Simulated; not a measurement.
Consider a 64-atom cell of (Al,Ga)N started in the wurtzite structure, site fractions Al 0.750, Ga 0.250, short-range order 0.00 in the first shell of the mixed sites (0 is random, a negative value favours unlike neighbours), space group P1 at the end. Its start:

```
CELL_PARAMETERS angstrom
      6.30219     0.00001    -0.00003
      0.00002    10.91515    -0.00013
     -0.00004    -0.00012    10.14068
ATOMIC_POSITIONS crystal
  Ga 0.00016 0.16765 0.99862
  Al 0.00155 0.16803 0.49999
  Al 0.49989 0.16783 0.99871
  Al 0.49828 0.16816 0.50034
  Ga 0.25118 0.41661 0.99943
  Al 0.25030 0.41665 0.49900
  Ga 0.00032 0.66564 0.00042
  Al 0.00048 0.66539 0.49793
  Al 0.74903 0.41590 0.99990
  Al 0.74954 0.41629 0.49824
  Al 0.49954 0.66585 0.00006
  Al 0.49946 0.66556 0.49854
  Ga 0.25121 0.91720 0.99977
  Al 0.25030 0.91714 0.49935
  Ga 0.74886 0.91676 0.99836
  Ga 0.74960 0.91608 0.50015
  Al 0.25073 0.08388 0.25119
  Al 0.25039 0.08359 0.74718
  Ga 0.74917 0.08414 0.25040
  Al 0.74967 0.08448 0.74746
  Al 0.50004 0.33394 0.25038
  Al 0.49967 0.33284 0.74823
  Al 0.25084 0.58318 0.25133
  Al 0.25027 0.58269 0.74722
  Al 0.00001 0.33484 0.25116
  Al 0.00074 0.33315 0.74715
  Al 0.74889 0.58262 0.24995
  Ga 0.74968 0.58283 0.74822
  Al 0.49919 0.83164 0.25044
  Al 0.49875 0.83323 0.74804
  Al 0.00104 0.83258 0.25126
  Al 0.00151 0.83350 0.74664
  N  0.00593 0.16937 0.19226
  N  0.00100 0.16660 0.68825
  N  0.49390 0.16916 0.18728
  N  0.49912 0.16705 0.68803
  N  0.25017 0.41735 0.19406
  N  0.25045 0.41624 0.68757
  N  0.00033 0.66594 0.19489
  N  0.00540 0.66809 0.68576
  N  0.74981 0.41620 0.18957
  N  0.74964 0.41215 0.68579
  N  0.49918 0.66589 0.18944
  N  0.49476 0.66846 0.68589
  N  0.25022 0.91714 0.19419
  N  0.25056 0.91764 0.68740
  N  0.74997 0.91237 0.19232
  N  0.74961 0.91686 0.69349
  N  0.25041 0.08391 0.43978
  N  0.25564 0.08571 0.93477
  N  0.74950 0.08794 0.44352
  N  0.74417 0.08578 0.93546
  N  0.49951 0.33363 0.43866
  N  0.50541 0.33178 0.93654
  N  0.25047 0.58225 0.43935
  N  0.25556 0.58482 0.93498
  N  0.00038 0.33406 0.43951
  N  0.99473 0.33649 0.93480
  N  0.74941 0.58273 0.43839
  N  0.74446 0.58071 0.94222
  N  0.49430 0.83079 0.43812
  N  0.49953 0.82854 0.93593
  N  0.00558 0.83128 0.43903
  N  0.00059 0.83318 0.93367
```

The mixing enthalpy is taken against the end members in the wurtzite type, relaxed in the same cell and mesh.

The numbers are results of PBE (plane waves to 420 eV, PAW), not measurements. Scalar-relativistic, without spin–orbit coupling; PBE gaps are too small against experiment. Its k-point mesh 3×2×2, Fermi–Dirac width 0.01 eV.

```
end member  weight  volume per atom (Å³)  PBE gap (eV)
----------  ------  --------------------  ------------
AlN          0.750                 10.65          4.03
GaN          0.250                 11.76          1.71
```

Task: Predict the alloy's volume, bond lengths, mixing enthalpy and gap.

Result: The volume per atom is 10.92 Å³ and the Al–N bonds is 1.909 Å on average, from 1.888 to 1.928 (96). The Ga–N bonds comes out as 1.962 Å on average, from 1.944 to 1.983 (32), the mixing enthalpy per site of the mixed sublattice is 9 meV and the departure of the mean lattice parameter from Vegard's line is under 0.15 %, inside the noise of the relaxations. The PBE gap over the mesh and listed points off it is 3.36 eV and the gap bowing from this cell (PBE) is 0.5 eV.
